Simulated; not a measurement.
Start of a relaxation of (AlN)6/(GaN)6 wurtzite (0001) superlattice on GaN +1.0%:

```
CELL_PARAMETERS angstrom
      3.25032     0.00000     0.00000
     -1.62516     2.81486     0.00000
      0.00000     0.00000    30.27978
ATOMIC_POSITIONS crystal
  Al 0.33333 0.66667 0.00000
  N  0.33333 0.66667 0.06068
  Al 0.66667 0.33333 0.08069
  N  0.66667 0.33333 0.14136
  Al 0.33333 0.66667 0.16137
  N  0.33333 0.66667 0.22205
  Al 0.66667 0.33333 0.24206
  N  0.66667 0.33333 0.30273
  Al 0.33333 0.66667 0.32274
  N  0.33333 0.66667 0.38342
  Al 0.66667 0.33333 0.40343
  N  0.66667 0.33333 0.46410
  Ga 0.33333 0.66667 0.48542
  N  0.33333 0.66667 0.55008
  Ga 0.66667 0.33333 0.57141
  N  0.66667 0.33333 0.63606
  Ga 0.33333 0.66667 0.65739
  N  0.33333 0.66667 0.72205
  Ga 0.66667 0.33333 0.74337
  N  0.66667 0.33333 0.80803
  Ga 0.33333 0.66667 0.82935
  N  0.33333 0.66667 0.89401
  Ga 0.66667 0.33333 0.91533
  N  0.66667 0.33333 0.97999
```

Calculation: PBE (plane waves to 420 eV, PAW). Scalar-relativistic, without spin–orbit coupling. Its k-point mesh 9×9×1, Fermi–Dirac width 0.01 eV.

Held fixed: cell quantities a, b, angles; free forces relaxed under 0.02 eV/Å.

Problem. What does it relax into, and how much energy is released?

Solution. The energy falls by 0.247 eV, and the end has space group P3m1, which the start had and the run cannot lower.

```
CELL_PARAMETERS angstrom
      3.25032     0.00000     0.00000
     -1.62516     2.81486     0.00000
      0.00000     0.00000    30.42526
ATOMIC_POSITIONS crystal
  Al 0.33333 0.66667 0.99799
  N  0.33333 0.66667 0.06084
  Al 0.66667 0.33333 0.07895
  N  0.66667 0.33333 0.14175
  Al 0.33333 0.66667 0.15986
  N  0.33333 0.66667 0.22265
  Al 0.66667 0.33333 0.24076
  N  0.66667 0.33333 0.30355
  Al 0.33333 0.66667 0.32166
  N  0.33333 0.66667 0.38446
  Al 0.66667 0.33333 0.40253
  N  0.66667 0.33333 0.46550
  Ga 0.33333 0.66667 0.48610
  N  0.33333 0.66667 0.55150
  Ga 0.66667 0.33333 0.57176
  N  0.66667 0.33333 0.63719
  Ga 0.33333 0.66667 0.65746
  N  0.33333 0.66667 0.72289
  Ga 0.66667 0.33333 0.74316
  N  0.66667 0.33333 0.80859
  Ga 0.33333 0.66667 0.82885
  N  0.33333 0.66667 0.89428
  Ga 0.66667 0.33333 0.91464
  N  0.66667 0.33333 0.98017
```
